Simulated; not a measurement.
Consider Au in the fcc (Cu type) structure (space group Fm-3m, No. 225; a = 4.158 Å; relaxed with 0.1 eV smearing). Axes: x, y, z lie along the cube axes.

Computed with PBE, no spin-orbit coupling.

One thing is altered: compressive biaxial strain of 0.50 % in the plane normal to [001], as in epitaxy on a mismatched substrate; the out-of-plane cell vector and the atoms relax.

Problem. How does this affect the energy relative to the base, out-of-plane strain and in-plane stress?

Solution. The energy hardly moves; the out-of-plane strain comes out as +0.90 %; the mean in-plane stress (compression positive) amounts to +0.2 GPa.

No phonon test of stability was made.
